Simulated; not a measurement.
The starting structures come from a database of crystals and need not be the phases stable at ambient conditions.

By PBEsol, the system below comes out a metal.

Here is the system:

```yaml
crystal:
  lattice:
    - [2.53410, 0.00000, 0.00000]
    - [-1.26705, 2.19459, 0.00000]
    - [0.00000, 0.00000, 4.11257]
  atoms:
    - { symbol: Cu, position: [0.33333, 0.66667, 0.25000] }
    - { symbol: Cu, position: [0.66667, 0.33333, 0.75000] }
```

Space group of this cell: P6_3/mmc, hcp (Mg type). The cell is taken as given; by PBEsol its mean pressure is -1.6 GPa.

Calculation: PBEsol (plane waves, PAW).

Varied: the period of the mesh across the current. Costs are rough processor-time ratios of whole runs on one shared host; the tightest setting serves as the reference and is not exact either. The current runs along the normal of (001).

| setting | rough cost against the tightest | ballistic conductance per area (both spins) (× 10¹⁵ S/m²) |
|---|---|---|
| 12×12 | about 1/6 | 1.15 |
| 24×24 | about 1/4 | 1.09 |
| 30×30 | about 1/4 | 1.07 |
| 54×54 | about 1/2 | 1.09 |
| 96×96 | 1 | ? |

Q: Estimate from the trend what the tightest setting gives. Which is the loosest setting from which on the ballistic conductance per area (both spins) stays within 0.11 × 10¹⁵ S/m² of that, and at what cost?

A: The tightest setting gives 1.08 × 10¹⁵ S/m². 12×12 suffices; its cost against the tightest setting's is about 1/6. Every setting of the series meets this tolerance; the loosest misses by 0.071 × 10¹⁵ S/m².
